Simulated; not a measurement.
Consider a 32-atom cell of In(P,As,Sb) started in the zinc blende structure, site fractions P 0.312, As 0.312, Sb 0.375, short-range order -0.08 among the nearest mixed sites of the first mixed sublattice (0 is random, a negative value favours unlike neighbours), space group P1 at the end. Its start:

```
CELL_PARAMETERS angstrom
     -6.27520     6.27898     6.28019
      6.27622    -6.27653     6.27876
      6.27607     6.27739    -6.27774
ATOMIC_POSITIONS crystal
  In 0.00933 0.23591 0.73565
  In 0.97905 0.47755 0.48768
  In 0.01140 0.74690 0.23716
  In 0.22555 0.99872 0.73759
  In 0.99594 0.99292 0.99336
  In 0.22500 0.23787 0.48276
  In 0.23448 0.48327 0.23607
  In 0.52167 0.77563 0.77574
  In 0.24105 0.75415 0.01489
  In 0.48729 0.00163 0.48543
  In 0.50545 0.25919 0.27536
  In 0.77600 0.52292 0.75194
  In 0.48649 0.50309 0.00281
  In 0.77582 0.75142 0.52282
  In 0.76025 0.02143 0.25224
  In 0.76686 0.24269 0.01291
  As 0.23362 0.49492 0.99213
  Sb 0.23774 0.74255 0.74735
  As 0.24116 0.99937 0.49390
  Sb 0.50050 0.24348 0.00518
  As 0.23978 0.23779 0.24062
  Sb 0.49971 0.49303 0.73945
  Sb 0.50248 0.74590 0.49522
  P  0.76769 0.00557 0.01169
  As 0.50304 0.00198 0.24428
  Sb 0.75957 0.25492 0.75184
  P  0.75280 0.49865 0.49975
  P  0.00174 0.75879 0.00086
  Sb 0.76225 0.76329 0.25986
  P  0.99812 0.00312 0.75920
  P  0.99718 0.24957 0.49769
  As 0.00098 0.50178 0.25658
```

The mixing enthalpy is taken against the end members in the zinc blende type, relaxed in the same cell and mesh.

Calculation: PBE (plane waves to 420 eV, PAW). Scalar-relativistic, without spin–orbit coupling; with elements this heavy it can move edges by tenths of an eV. Its k-point mesh 3×3×3, Fermi–Dirac width 0.01 eV.

| end member | weight | volume per atom (Å³) | PBE gap (eV) |
|---|---|---|---|
| InP | 0.312 | 26.46 | 0.44 |
| InAs | 0.312 | 29.65 | 0.00 |
| InSb | 0.375 | 36.43 | 0.00 |

Q: Predict the alloy's volume, bond lengths, mixing enthalpy and gap.

A: The volume per atom is 30.97 Å³, the In–Sb bonds (within 1.22 times the sum of covalent radii) is 2.831 Å on average, from 2.809 to 2.872 (24) and the In–P bonds (within 1.22 times the sum of covalent radii) is 2.620 Å on average, from 2.591 to 2.656 (20). The As–In bonds (within 1.22 times the sum of covalent radii) is 2.696 Å on average, from 2.664 to 2.729 (20), the mixing enthalpy per site of the mixed sublattice is 55 meV and the departure of the mean lattice parameter from Vegard's line comes out as under 0.15 %, inside the noise of the relaxations. The PBE gap over the mesh and listed points off it comes out as 0.05 eV.
